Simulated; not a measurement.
Start of a relaxation of Ga(N,P) alloy cell Ga16N15P (wurtzite start), prepared with a machine-learned potential:

```xyz
32
Lattice="6.5245 0.0000 0.0000 -3.2622 5.6503 0.0000 0.0000 0.0000 10.6209" Properties=species:S:1:pos:R:3 pbc="T T T"
Ga     0.0000     1.6767     0.1366
Ga     0.0000     1.8715     5.2521
Ga    -1.8102     4.8120     0.1366
Ga    -1.6414     4.7146     5.2521
Ga     3.2622     1.8835     0.0032
Ga     3.2622     1.8835     5.3257
Ga     1.8102     4.8120     0.1366
Ga     1.6414     4.7146     5.2521
Ga     1.6613     0.9592     2.7161
Ga     1.6263     0.9390     7.9212
Ga     0.0000     3.7669     2.6600
Ga     0.0000     3.7669     7.6607
Ga     4.8631     0.9592     2.7161
Ga     4.8982     0.9390     7.9212
Ga     3.2622     3.7320     2.7161
Ga     3.2622     3.7725     7.9212
N      0.0000     1.8393     2.1033
N      0.0000     1.8455     7.2043
N     -1.6693     4.7307     2.1033
N     -1.6640     4.7276     7.2043
N      3.2622     1.8835     2.0033
N      3.2622     1.8835     7.3011
N      1.6693     4.7307     2.1033
N      1.6640     4.7276     7.2043
N      1.6464     0.9506     4.6638
N      1.6295     0.9408     9.9547
N      0.0000     3.7669     4.6451
P      0.0000     3.7669     9.9438
N      4.8780     0.9506     4.6638
N      4.8950     0.9408     9.9547
N      3.2622     3.7492     4.6638
N      3.2622     3.7688     9.9547
```

All values below come from PBE (plane waves to 420 eV, PAW). Spin–orbit coupling is left out. Its k-point mesh 4×4×2, Fermi–Dirac width 0.01 eV.

Held fixed: nothing of the cell; free forces relaxed under 0.03 eV/Å.

### Question
What does it relax into, and how much energy is released?

### Answer
The energy falls by 0.178 eV, and the end has space group P3m1, which the start had and the run cannot lower.

```xyz
32
Lattice="6.5225 0.0000 0.0000 -3.2613 5.6487 0.0000 0.0000 0.0000 10.6377" Properties=species:S:1:pos:R:3 pbc="T T T"
Ga     0.0000     1.7279     0.0996
Ga     0.0000     1.8619     5.2731
Ga    -1.7648     4.7847     0.0996
Ga    -1.6488     4.7177     5.2731
Ga     3.2613     1.8829    -0.0033
Ga     3.2613     1.8829     5.3540
Ga     1.7648     4.7847     0.0996
Ga     1.6488     4.7177     5.2731
Ga     1.6473     0.9511     2.6984
Ga     1.6190     0.9347     7.9762
Ga     0.0000     3.7658     2.6487
Ga     0.0000     3.7658     7.6840
Ga     4.8752     0.9511     2.6984
Ga     4.9035     0.9347     7.9762
Ga     3.2613     3.7465     2.6984
Ga     3.2613     3.7792     7.9762
N      0.0000     1.8519     2.0736
N      0.0000     1.8428     7.2405
N     -1.6574     4.7227     2.0736
N     -1.6653     4.7272     7.2405
N      3.2613     1.8829     1.9998
N      3.2613     1.8829     7.3529
N      1.6574     4.7227     2.0736
N      1.6653     4.7272     7.2405
N      1.6486     0.9518     4.6641
N      1.6252     0.9383     9.9878
N      0.0000     3.7658     4.6544
P      0.0000     3.7658     9.9203
N      4.8739     0.9518     4.6641
N      4.8973     0.9383     9.9878
N      3.2613     3.7450     4.6641
N      3.2613     3.7721     9.9878
```
